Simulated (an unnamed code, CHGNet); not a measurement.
For LaOF (P4/nmm, No. 129; start mp-7100), the machine-learned potential CHGNet-r²SCAN (trained on r²SCAN data) gives:

* **equilibrium lattice constant a**: 4.072 Å
* **lattice parameter c**: 5.817 Å

**Question.** What does PBEsol in the unnamed code (plane waves, PAW) give for the same quantities?

**Answer.** 
- lattice constant a: 4.040 Å (shrinks by 0.8 %)
- lattice parameter c: 5.778 Å (shrinks by 0.7 %)

Changes are worked out from the printed values.

Unless a cell is named, each level is at its own relaxed cell (CHGNet-r²SCAN 16.07, PBEsol 15.72 Å³/atom).

Caveats: the relaxation could not lower the start's symmetry, so the cell can be a saddle point above a distorted one (CHGNet-r²SCAN, PBEsol). The unnamed code's density-functional and Hartree–Fock values are scalar-relativistic unless marked +SOC, with PAW data made under PBE.

A start named mp-… is a Materials Project structure, which can be a computed phase never made.

The unnamed code is a program for electronic structure.
